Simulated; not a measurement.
tetragonal WSi2 (0 0 1) on rock-salt PbTe (0 0 1) (film strained to the substrate, started from cuts of the bulks and a machine-learned relaxation; slabs Pb4Te4 and W8Si16, which can lie off the formulas)

A periodic stack without vacuum, tetragonal WSi2 (0 0 1) on rock-salt PbTe (0 0 1) (film strained to the substrate, started from cuts of the bulks and a machine-learned relaxation; slabs Pb4Te4 and W8Si16, which can lie off the formulas): substrate slab Pb4Te4, film W8Si16, surface cells [[1, 0], [1, 1]] and [[-1, 1], [-1, -1]], film strained by +1.7 and +1.7 %, outermost planes PbTe/PbTe and Si/Si as cut, which need not be the usual terminations and can put a slab off its formula.

The start was prepared with a machine-learned potential, and the result is one local minimum, with the in-plane cell held and forces under 0.04 eV/Å; the film can end far from its bulk form.

The numbers are results of PBE (plane waves to 420 eV, PAW), not measurements. Spin–orbit coupling is left out; the runs are not spin-polarised. Its k-point mesh 7×7×1, Fermi–Dirac width 0.05 eV.

| Property | Result |
|---|---|
| interface area | 21.6 Å² |
| period | 28.94 Å |
| heights between the nearest atoms of the two slabs at the two interfaces | 1.76 and 1.77 Å |
| Pb–Si contacts across the interfaces within 1.22 times the sum of covalent radii | 8, mean 3.12 Å |
| Si–Te contacts across the interfaces within 1.22 times the sum of covalent radii | 8, mean 2.92 Å |
| Pb–W contacts across the interfaces within 1.22 times the sum of covalent radii | 2, mean 3.24 Å |
| Te–W contacts across the interfaces within 1.22 times the sum of covalent radii | 2, mean 3.00 Å |

```xyz
32
Lattice="4.6465 0.0000 0.0137 0.0000 4.6466 0.0027 2.4108 0.0171 28.9431" Properties=species:S:1:pos:R:3 pbc="T T T"
Pb     4.1980    -0.4179     4.7255
Pb     2.6755     2.7094     0.8292
Pb     5.1354     0.4132    11.4452
Pb     1.8816     1.8946     7.5858
Te     1.8327     1.8656     4.5338
Te     5.0009     0.3887     0.5149
Te     2.8147     2.7388    11.7641
Te     4.1621    -0.4676     7.7754
W      5.1136     2.7305    18.6531
W      2.7905     0.4075    18.6457
Si     5.1098     0.4064    19.9408
Si     2.7867     2.7300    19.9386
Si     5.1319     2.7352    13.5349
Si     2.8070     0.4141    13.5267
W      5.1265     0.4111    14.6844
W      2.8058     2.7371    14.7582
Si     5.1233     2.7327    16.0610
Si     2.7984     0.4110    16.0526
Si     5.1182     0.4086    17.3504
Si     2.7952     2.7323    17.3553
W      5.0934     2.7278    26.5344
W      2.7732     0.4073    26.4459
Si     5.0925     0.4043    27.6833
Si     2.7670     2.7296    27.6781
Si     5.1065     2.7290    21.2775
Si     2.7832     0.4060    21.2659
W      5.1030     0.4051    22.5652
W      2.7796     2.7287    22.5588
Si     5.0996     2.7283    23.8678
Si     2.7765     0.4054    23.8495
Si     5.0977     0.4045    25.1573
Si     2.7732     2.7292    25.1521
```
